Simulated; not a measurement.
# SnSe: thickness series

The reference is SnSe in the GeS type structure (space group Pnma, No. 62; a = 11.536 Å, b = 4.121 Å, c = 4.578 Å; layered, stacked along the Cartesian x axis).

Free-standing slabs (4 atom(s) a layer) normal to the stacking axis with 15 Å of vacuum; in-plane cell relaxed.

Level of theory: plane-wave PAW DFT at the r2SCAN+rVV10 level (unnamed code 500 eV), no spin-orbit coupling.

Notes on the quantities. excess energy per area of both faces: slab less bulk energy over the cell's area: twice a surface energy.

```json
[
 {"variant": "base", "band gap": "0.89 eV", "excess energy per area of both faces": "–", "gap character": "–", "in-plane lattice parameter a": "4.121 Å", "smallest direct gap": "1.18 eV"},
 {"variant": "1 layer", "band gap": "1.42 eV", "excess energy per area of both faces": "0.52 J/m²", "gap character": "indirect, Γ–Z (75 % along) → Γ–X (78 % along)", "in-plane lattice parameter a": "4.168 Å", "smallest direct gap": "1.59 eV"},
 {"variant": "2 layers", "band gap": "1.16 eV", "excess energy per area of both faces": "0.53 J/m²", "gap character": "indirect, k = (0, 0.429, 0) in the run's primitive reciprocal basis → k = (3/8, 0, 0) in the run's primitive reciprocal basis", "in-plane lattice parameter a": "4.138 Å", "smallest direct gap": "1.49 eV"},
 {"variant": "3 layers", "band gap": "1.07 eV", "excess energy per area of both faces": "0.53 J/m²", "gap character": "indirect, k = (0, 0.429, 0) in the run's primitive reciprocal basis → Γ–X (67 % along)", "in-plane lattice parameter a": "4.132 Å", "smallest direct gap": "1.42 eV"},
 {"variant": "4 layers", "band gap": "1.01 eV", "excess energy per area of both faces": "0.53 J/m²", "gap character": "indirect, k = (0, 0.429, 0) in the run's primitive reciprocal basis → Γ–Z (67 % along)", "in-plane lattice parameter a": "4.130 Å", "smallest direct gap": "1.37 eV"}
]
```

Slab and bulk use the same in-plane k-mesh (8 × 7); the bulk has 3 points along the stacking axis, the slabs one. Whether these cells are dynamically stable was not tested. k-point labels follow each cell's own Brillouin zone.
